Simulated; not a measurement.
Consider Cu in the fcc (Cu type) structure (space group Fm-3m, No. 225; a = 3.5638 Å; relaxed with 0.1 eV smearing). Axes: x, y, z lie along the cube axes.

All numbers come from PBEsol, no spin-orbit coupling.

Base values:

| Item | Value |
|---|---|
| Shortest interatomic distance | 2.520 Å |

The change: the cell is stretched by 1.00 % along z with no lateral relaxation, atoms relaxed at fixed cell.

Problem. Estimate the effect on the stress.

Solution. The stress (xx, yy, zz, yz, xz, xy; compression positive) is (-1.4, -1.4, -2.1, 0.0, 0.0, 0.0) GPa.

Problem. How does this affect the energy relative to the base?

Solution. The energy goes up by 0.7 meV/atom.

The cells carry an imposed strain or load. No phonon test of stability was made. The final runs are not spin-polarised.
